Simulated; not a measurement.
Pressure series in VN

Take VN in the rock salt structure (space group Fm-3m, No. 225; a = 4.1168 Å) as the base.

Cell and atoms are relaxed at each pressure.

Levels (PAW): PBE (420 eV, no spin-orbit coupling); r2SCAN (500 eV, no spin-orbit coupling).

The base cell above is that of PBE; each level relaxes its own structures.

```tsv
case	volume per atom, PBE	volume per atom, r2SCAN
pressure −2 GPa	8.78 Å³	…
pressure −1 GPa	8.75 Å³	8.66 Å³
pressure 1.8 GPa	8.67 Å³	8.58 Å³
pressure 4.2 GPa	8.61 Å³	8.52 Å³
pressure 9 GPa	8.49 Å³	…
pressure 18 GPa	8.29 Å³	8.21 Å³
pressure 30 GPa	8.05 Å³	…
pressure 45 GPa	7.79 Å³	…
pressure 60 GPa	7.57 Å³	7.53 Å³
```

Problem. Complete the table.

Solution. 
- pressure −2 GPa, volume per atom, r2SCAN: 8.69 Å³
- pressure 9 GPa, volume per atom, r2SCAN: 8.41 Å³
- pressure 30 GPa, volume per atom, r2SCAN: 7.98 Å³
- pressure 45 GPa, volume per atom, r2SCAN: 7.74 Å³

PBE lies above r2SCAN in every row, by 0.04 Å³ to 0.09 Å³. They put the cases in the same order.

Real VN is a metal without magnetic order. Other magnetic orders were not tried. Load acts through the strain it causes; cell and atoms are relaxed under it. Stability against distortions was not tested. No other phases were tried under pressure. The base is non-magnetic in PBE but ferromagnetic in r2SCAN, with 0.30 μB on V, so the two levels' volumes there belong to different magnetic states. Seeded moments were not kept for pressure 18 GPa, pressure 30 GPa and pressure 45 GPa and more. Spin-polarised in the final run: r2SCAN pressure 1.8 GPa, r2SCAN base, r2SCAN pressure 4.2 GPa, r2SCAN pressure 9 GPa, r2SCAN pressure 18 GPa and r2SCAN pressure 30 GPa and more; the other runs are not.
